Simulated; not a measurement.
The starting structures come from a database of crystals and need not be the phases stable at ambient conditions.

 Where the default PAW files enter, the runs use the earlier of the program's two default sets.

**Evanescent states of KNaLaTaO5 (P4/nmm, not sure to be the ambient phase, 18 atoms a cell, 15.9 Å³ an atom, -4 GPa at this level) along the normal of (001)**

Method: r2SCAN (plane waves, PAW).

The gap is the functional's own, uncorrected, and κ follows it; spin-orbit coupling is left out.

Energies count from the valence-band top; κ is the least over a 6×6 mesh across the current.

| E (eV) | κ (1/Å) | where |
|---|---|---|
| 0.10 | 0.471 | off Γ |
| 0.30 | 0.522 | off Γ |
| 0.50 | 0.561 | off Γ |
| 0.70 | 0.589 | off Γ |
| 0.90 | 0.608 | off Γ |
| 1.10 | [?] | Γ |
| 1.30 | [?] | Γ |
| 1.50 | [?] | Γ |
| 1.70 | [?] | Γ |
| 1.90 | [?] | Γ |
| 2.10 | [?] | Γ |
| 2.30 | [?] | Γ |
| 2.50 | [?] | Γ |
| 2.70 | [?] | off Γ |
| 2.90 | [?] | off Γ |
| 3.10 | [?] | off Γ |
| 3.30 | 0.540 | off Γ |
| 3.50 | 0.513 | off Γ |
| 3.70 | 0.480 | off Γ |
| 3.90 | 0.368 | Γ |
| 4.10 | 0.077 | Γ |

Q: What belongs in the gaps?

A: 
- 1.10, κ (1/Å): 0.622
- 1.30, κ (1/Å): 0.632
- 1.50, κ (1/Å): 0.632
- 1.70, κ (1/Å): 0.627
- 1.90, κ (1/Å): 0.622
- 2.10, κ (1/Å): 0.617
- 2.30, κ (1/Å): 0.613
- 2.50, κ (1/Å): 0.610
- 2.70, κ (1/Å): 0.602
- 2.90, κ (1/Å): 0.584
- 3.10, κ (1/Å): 0.564
